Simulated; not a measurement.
The starting structures come from a database of crystals and need not be the phases stable at ambient conditions.

## Evanescent states of BiTeI (P3m1, not sure to be the ambient phase, 3 atoms a cell, 37.1 Å³ an atom) along the normal of (111)

The numbers are results of PBEsol (plane waves, PAW), not measurements.

The gap is the functional's own, uncorrected, and κ follows it; spin-orbit coupling is left out. Mid-gap values are interpolated between the computed energies.

Energies count from the valence-band top; κ is the least over a 6×4 mesh across the current.

```json
[
 {"E (eV)": "0.04", "κ (1/Å)": "0.043", "where": "off Γ"},
 {"E (eV)": "0.10", "κ (1/Å)": "0.079", "where": "off Γ"},
 {"E (eV)": "0.17", "κ (1/Å)": "0.093", "where": "off Γ"},
 {"E (eV)": "0.24", "κ (1/Å)": "0.100", "where": "off Γ"},
 {"E (eV)": "0.32", "κ (1/Å)": "0.106", "where": "off Γ"},
 {"E (eV)": "0.39", "κ (1/Å)": "0.111", "where": "off Γ"},
 {"E (eV)": "0.46", "κ (1/Å)": "0.113", "where": "off Γ"},
 {"E (eV)": "0.53", "κ (1/Å)": "0.115", "where": "off Γ"},
 {"E (eV)": "0.59", "κ (1/Å)": "0.116", "where": "off Γ"},
 {"E (eV)": "0.67", "κ (1/Å)": "0.115", "where": "off Γ"},
 {"E (eV)": "0.73", "κ (1/Å)": "0.114", "where": "off Γ"},
 {"E (eV)": "0.81", "κ (1/Å)": "0.112", "where": "off Γ"},
 {"E (eV)": "0.88", "κ (1/Å)": "0.109", "where": "off Γ"},
 {"E (eV)": "0.94", "κ (1/Å)": "0.103", "where": "off Γ"},
 {"E (eV)": "1.01", "κ (1/Å)": "0.082", "where": "off Γ"},
 {"E (eV)": "1.08", "κ (1/Å)": "0.029", "where": "off Γ"}
]
```

Problem. How thick must the barrier be to attenuate the transmission by 10^4 when the electrodes' Fermi level lies at 0.67 eV, and what attenuation does that film give at 0.94 eV?

Solution. d = 4 ln 10 / (2 × 0.115) = 40.0 Å. At 0.94 eV it gives 4 × 0.103/0.115 = 3.6 decades.
